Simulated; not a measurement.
The complex Mo vacancy + Ru on the Mo site in bcc Mo (the Mo site; Mo 2.74 Å away) and its isolated parts, neutral cells.

These are PBE, PAW (plane waves to 420 eV) values and carry that method's errors. Details: 54-site cell; 4×4×4 shifted k-points; not converged in cell size; the relaxation kept the symmetry of the starting site.

```csv
defect,charge,"E_f, elements as references (eV)"
Mo vacancy,0,2.96
Ru on the Mo site,0,0.47
Mo vacancy + Ru on the Mo site,0,3.17
```

Binding energy, the parts less the complex: 2.96 + 0.47 − (3.17) = 0.26 eV, bound.
